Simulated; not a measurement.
ZnF2: response to strain

Consider ZnF₂ in the rutile structure (space group P4_2/mnm, No. 136; a = 4.801 Å, c = 3.175 Å). Axes: x, y, z lie along a, b, c of the conventional cell.

Strains are applied to the cell and any free atomic positions relax; under biaxial strain the out-of-plane vector relaxes too.

Computed with PBE/PAW, no SOC.

Notes on the quantities. in-plane stress: mean in-plane stress (compression positive).

| change | electron mass | out-of-plane strain | in-plane stress | width of the top valence band |
|---|---|---|---|---|
| base | 0.41 mₑ along c, 0.45 mₑ across (at Γ) | – | – | 1.09 eV |
| biaxial strain +0.60 %, plane normal [001], relaxed out of plane | 0.41 mₑ out of plane, 0.45 mₑ in plane (at Γ) | -0.53 % | -0.7 GPa | 1.03 eV |
| biaxial strain +1.20 %, plane normal [001], relaxed out of plane | 0.41 mₑ out of plane, 0.45 mₑ in plane (at Γ) | -1.03 % | -1.3 GPa | 0.98 eV |
| biaxial strain +1.80 %, plane normal [001], relaxed out of plane | 0.41 mₑ out of plane, 0.46 mₑ in plane (at Γ) | -1.51 % | -1.9 GPa | 0.93 eV |
| biaxial strain +2.40 %, plane normal [001], relaxed out of plane | 0.41 mₑ out of plane, 0.46 mₑ in plane (at Γ) | -1.95 % | -2.5 GPa | 0.89 eV |
| biaxial strain +3.00 %, plane normal [001], relaxed out of plane | 0.41 mₑ out of plane, 0.46 mₑ in plane (at Γ) | (withheld) | (withheld) | (withheld) |

### Question
Some entries are withheld; estimate them.

### Answer

- biaxial strain +3.00 %, plane normal [001], relaxed out of plane, out-of-plane strain: -2.37 %
- biaxial strain +3.00 %, plane normal [001], relaxed out of plane, in-plane stress: -3.0 GPa
- biaxial strain +3.00 %, plane normal [001], relaxed out of plane, width of the top valence band: 0.84 eV

The levels and masses belong to the bands next to the band gap. Masses are band curvatures over ±0.01 Å⁻¹ around the edge. No phonon test of stability was made.
